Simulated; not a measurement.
Start from PbF2 in the fluorite structure (space group Fm-3m, No. 225; a = 5.899 Å).

Structures relaxed with PBEsol, spin-orbit coupling left out.

Base:

Simulated powder pattern, Cu Kα1, λ = 1.54056 Å (kinematic, ideal powder, no thermal factors, no anomalous dispersion; the 10 strongest lines at most, above 2 %, up to 2θ = 90°):

```tsv
2θ (°)	I/Imax (%)	hkl
26.15	100	(111)
30.28	33	(200)
43.35	56	(220)
51.33	50	(311)
53.79	10	(222)
62.98	9.1	(400)
69.39	21	(331)
71.47	14	(420)
79.55	19	(422)
85.46	16	(511)
```

After one change:

Simulated powder pattern, Cu Kα1, λ = 1.54056 Å (kinematic, ideal powder, no thermal factors, no anomalous dispersion; the 10 strongest lines at most, above 2 %, up to 2θ = 90°):

```tsv
2θ (°)	I/Imax (%)
28.32	100
32.82	11
47.09	81
55.87	44
58.59	3.9
68.80	11
76.00	17
78.35	5.9
87.57	23
```

Problem. Name the change that was made.
A. Pb → Ru
B. Pb → Bi
C. Pb → Ge

Solution. C, Pb → Ge. Its volume per atom is 13.52 Å³ against 17.10 Å³, and its space group is Fm-3m (No. 225).

Other magnetic orders, which the real material may have, were not ruled out. Whether these cells are dynamically stable was not tested. As relaxed here, GeF2, BiF2 and RuF2 are hypothetical phases, not in the database extracts checked. No Hubbard U is applied, and correlation can decide whether such a compound is a metal. Spin-polarised in the final run: RuF2; the other runs are not. An odd electron count without spin: BiF2.
